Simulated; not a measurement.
# RuAl: energy against strain

RuAl (CsCl type, Pm-3m, 13.565 Å³/atom at rest) under an equal strain ε in the (111) plane with the normal axis free, as in a coherent film. PBE in a plane-wave DFT program (PAW, default set), 420 eV, 19×19×19 Γ-centred mesh, Fermi-Dirac smearing 0.10 eV; ions are relaxed within the symmetry of each cell.

Here s stands for strain and y for E less E0.

| strain (%) | E less E0 (meV/atom) |
|---|---|
| -1.25 | 5.29 |
| -0.83 | 2.25 |
| -0.42 | 0.52 |
| 0.00 | 0.00 |
| 0.42 | 0.71 |
| 0.83 | 2.56 |
| 1.25 | 5.62 |
| 2.50 | ? |

Fit y of the 7 rows that show it with a parabola. Least squares gives y = -0.001 + 0.1544·s + 3.4915·s². Residuals (row less fit): 0.029, -0.026, -0.030, 0.001, 0.030, 0.028, -0.027; standard error 0.035 (degrees of freedom: 4). Twice the quadratic coefficient over the volume, 2 × 3.4915 meV × 10⁴ × 0.1602 / 13.565 Å³, is twice the biaxial elastic modulus of this plane = 825 ± 5 GPa.

Task: Predict the withheld y at s = 2.50 from the fit, and compare with the calculation.

Result: y = -0.001 + 0.1544 × 2.50 + 3.4915 × 2.50² = 22.207 meV/atom. The calculation gives 21.35 meV/atom, 0.857 meV/atom below the prediction (4.0 % of the range of y in the table). The row lies outside the fitted rows, so this is an extrapolation. From the scatter of the fitted rows alone, a prediction at this place has a standard error of 0.133 meV/atom, so the miss is 6.4 times that.

One order more, fitted to all 13 runs of the series, follows each within 0.01, so the miss is the next term of a smooth law. In a metal these values are sensitive to mesh and smearing; energies are taken to zero smearing, stresses follow the free energy. Rows are the converged runs of the series near zero and its far end; series whose fitted rows scatter by over a few per cent of the range, as at a crossing or softening among them, aren't shown in this form. Most that stay on the fit to the last digits aren't either.
